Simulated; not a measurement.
Start from SnS in the GeS type structure (space group Pnma, No. 62; a = 10.912 Å, b = 3.954 Å, c = 4.111 Å). Axes: x, y, z lie along a, b, c of the conventional cell.

Modification: uniaxial strain ε_yy = +0.29 %, all other strain components held at zero, atoms relaxed at fixed cell.

Levels (PAW, earlier PAW set): PBEsol-D3(BJ) (420 eV, scalar-relativistic without spin-orbit coupling); r2SCAN (500 eV, no spin-orbit coupling); HSE06 (420 eV, spin-orbit coupling left out); PBEsol+SOC (420 eV, with spin-orbit coupling).

One geometry, relaxed with PBEsol-D3(BJ), under each level:

```tsv
level	band gap	lowest conduction level above the VBM at special points
PBEsol-D3(BJ)	0.34 eV	Γ 0.34 eV; Y 0.78 eV; U 0.97 eV; Z 1.18 eV
r2SCAN	0.43 eV	Γ 0.43 eV; Y 0.95 eV; U 1.09 eV; Z 1.32 eV
HSE06	0.65 eV	Γ 0.65 eV; Y 1.13 eV; U 1.30 eV
PBEsol+SOC	0.32 eV	Γ 0.32 eV; Y 0.75 eV; U 0.90 eV; Z 1.06 eV
```

Single points use the geometry relaxed with PBEsol-D3(BJ). HSE06 gaps are upper bounds (no full band path). Differences between runs with and without spin-orbit coupling are approximate. No phonon test of stability was made. SnS has an open gap at all four levels, but its size changes with the level. The gaps belong to the PBEsol-D3(BJ) cell, which r2SCAN finds under a pressure of 4.7 GPa, and not to each level's own relaxed cell.
